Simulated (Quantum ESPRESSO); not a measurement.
# σyy against uniaxial strain in fcc Rh (space group 225): C12 (Quantum ESPRESSO, PBE)

```
CELL_PARAMETERS angstrom
      0.00000     1.91653     1.91653
      1.88778     0.00000     1.91653
      1.88778     1.91653     0.00000
ATOMIC_POSITIONS crystal
  Rh 0.00000 0.00000 0.00000
```

Level of theory: PBE, GBRV 1.5 ultrasoft (PBE) pseudopotentials (plane waves; Quantum ESPRESSO). Settings: ecutwfc = 52 Ry; ecutrho = 416 Ry; occupations = smearing; smearing = fermi-dirac; degauss = 0.0036749 Ry; potentials = {Rh: rh_pbe_v1.4.uspp.F.UPF}; K_POINTS = automatic 38 38 38 0 0 0; conv_thr = 1e-10 Ry; mixing_beta = 0.3. The cell above is the first row's. The rows stretch one cube axis (x) by the strain ε and hold the other two. Stress is positive in tension. In all rows the k mesh is held.

| ε (%) | σyy (GPa) |
|---|---|
| -1.5 | ? |
| -1.0 | -1.79 |
| -0.5 | -0.83 |
| 0.0 | 0.09 |
| 0.5 | 0.98 |
| 1.0 | 1.82 |
| 1.5 | 2.64 |
| 2.0 | 3.42 |

**Question.** Using a parabola, estimate the missing σyy at ε = -1.5 from the other rows, showing the fit.

**Answer.** Least squares gives σyy = 0.090 + 1.8071·ε - 0.0714·ε². Residuals (row less fit): -0.002, 0.001, 0.000, 0.004, -0.006, 0.000, 0.001; standard error 0.004 (degrees of freedom: 4). The slope at ε = 0, 1.8071 GPa per cent, gives C12 ≈ 100 × 1.8071 = 181 GPa, for the static lattice. At the withheld row, σyy = 0.090 + 1.8071 × (-1.5) - 0.0714 × (-1.5)² = -2.781 GPa. The calculation gives -2.80 GPa, 0.019 GPa below the prediction (0.3 % of the range of σyy in the table). The row lies outside the fitted rows, so this is an extrapolation. From the scatter of the fitted rows alone, a prediction at this place has a standard error of 0.007 GPa, so the miss is 2.7 times that.

Carrying the step between the two nearest rows on in a straight line would have given -2.75, off by 0.05; series whose last step already gives the withheld value aren't shown. The reference cell has the volume at which an earlier scan in this program and functional put its minimum by a fit. The unstrained cell stands at a pressure of -0.09 GPa, and the constants belong to that pressure. Spin polarisation is off. Without a gap such slopes are sensitive to mesh and smearing. Cutoffs and mesh are single choices, not tested for convergence of this quantity. Series with a scatter that would blur these digits, or in which a gap closes, are not shown. Strain series were run only where this level's volume lies within 10 % of a first guess from the measured size.
